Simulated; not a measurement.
Given:

```
CELL_PARAMETERS angstrom
      5.73560    -5.73560    -5.73560
     -5.73560     5.73560    -5.73560
      5.73560     5.73560     5.73560
ATOMIC_POSITIONS crystal
  Cs 0.50015 0.49915 0.99920
  Cs 0.00104 0.92753 0.92607
  Cs 0.00411 0.57589 0.57509
  Cs 0.49914 0.00052 0.49812
  Pb 0.49989 0.49999 0.49961
  Pb 0.99993 0.99980 0.49995
  Pb 0.00001 0.50022 0.99955
  Pb 0.50027 0.00024 0.99995
  Cl 0.26511 0.51797 0.25204
  Cl 0.73332 0.98319 0.24999
  Cl 0.74599 0.49481 0.74799
  Cl 0.25623 0.00578 0.74957
  Cl 0.74516 0.74979 0.49511
  Cl 0.26611 0.25031 0.51648
  Cl 0.25597 0.75143 0.00683
  Cl 0.73366 0.24791 0.98080
  Cl 0.49595 0.24842 0.24699
  Cl 0.99707 0.74785 0.24882
  Cl 0.00285 0.25116 0.75124
  Cl 0.49850 0.74824 0.74993
  Pb 0.99892 0.24912 0.24952
```

Spin-polarised, with starting moments of sign Cs0 Cs+ Cs+ Cs0 Pb0 Pb0 Pb0 Pb0 Cl+ Cl+ Cl0 Cl0 Cl0 Cl+ Cl0 Cl+ Cl0 Cl0 Cl0 Cl0 Pb+.

Calculations: plane-wave PAW DFT at the PBE level (unnamed code 420 eV), no spin-orbit coupling. k-mesh 3×3×3 (Γ-centred); smearing 0.01 eV (Fermi–Dirac).

Task: Predict the gap of the supercell and pressure.

Result: The gap of the supercell is zero and the pressure is 1.1 GPa.

Other spin states of this defect cell were not ruled out. In so small a cell the defect repeats about every 9.9 Å: this is an ordered compound, not a dilute defect. A case with no gap was solved on a k-mesh chosen for an insulator, which is coarse for it. Spin-orbit coupling, missing from the scalar runs, can matter with Pb. The cell was made from CsPbCl$_{3}$ in the cubic perovskite structure (space group Pm-3m, No. 221) by this change: Pb interstitial (started 2.87 Å from the nearest host atom). Many cubic perovskites are stable only at high temperature; tilts and polar distortions were not tested. The defect cell is spin-polarised and ends with 0.6 μB, a fractional moment that hangs on the mesh and smearing. This is not the structure that CsPbCl3 has at room temperature and ambient pressure.
